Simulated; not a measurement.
Pair distribution function (Co-Co) of CoSi (B20 type), cell Co32Si32, started from the crystal, held near 4 GPa [in the run: it stayed crystalline; mean temperature 300 K (target 300 K); density 6.70 g/cm³; one k-point, which a denser mesh shifts by 0.0 GPa in pressure and 0.02 eV/Å in forces], from MD at 300 K. Calculation: PBE (plane waves, PAW). Volume per atom 10.78 Å³, mean pressure 4.0 GPa.

```
r (Å) | g(r)
     1.50 |  0.00
     1.54 |  0.00
     1.58 |  0.00
     1.62 |  0.00
     1.66 |  0.00
     1.70 |  0.00
     1.74 |  0.00
     1.78 |  0.00
     1.82 |  0.00
     1.86 |  0.00
     1.90 |  0.00
     1.94 |  0.00
     1.98 |  0.00
     2.02 |  0.00
     2.06 |  0.00
     2.10 |  0.00
     2.14 |  0.00
     2.18 |  0.00
     2.22 |  0.00
     2.26 |  0.00
     2.30 |  0.00
     2.34 |  0.00
     2.38 |  0.00
     2.42 |  0.00
     2.46 |  0.00
     2.50 |  0.02
     2.54 | # 0.20
     2.58 | #### 1.02
     2.62 | ########### 3.02
     2.66 | ###################### 5.97
     2.70 | ############################## 8.16
     2.74 | ############################# 7.77
     2.78 | ################### 5.06
     2.82 | ######### 2.50
     2.86 | ### 0.88
     2.90 | # 0.23
     2.94 |  0.04
     2.98 |  0.00
     3.02 |  0.00
     3.06 |  0.00
     3.10 |  0.00
     3.14 |  0.00
     3.18 |  0.00
     3.22 |  0.00
     3.26 |  0.00
     3.30 |  0.00
     3.34 |  0.00
     3.38 |  0.00
     3.42 |  0.00
     3.46 |  0.00
     3.50 |  0.00
     3.54 |  0.00
     3.58 |  0.00
     3.62 |  0.00
     3.66 |  0.00
     3.70 |  0.01
     3.74 |  0.07
     3.78 | # 0.28
     3.82 | ### 0.83
     3.86 | ####### 1.90
     3.90 | ########### 3.08
     3.94 | ############# 3.56
     3.98 | ############ 3.22
     4.02 | ######## 2.10
     4.06 | #### 0.97
     4.10 | ## 0.41
     4.14 | # 0.20
     4.18 | ## 0.47
     4.22 | #### 1.13
     4.26 | ######### 2.32
     4.30 | ############# 3.62
     4.34 | ################# 4.60
     4.38 | ################# 4.74
```

Q: From these data, give where the first shell ends and the number of neighbours in it.

A: g is nil from 3.0 to 3.7 Å, so any cut there serves; 6.0 Co round each Co in the shell, from n = 4πρ∫r²g(r)dr.
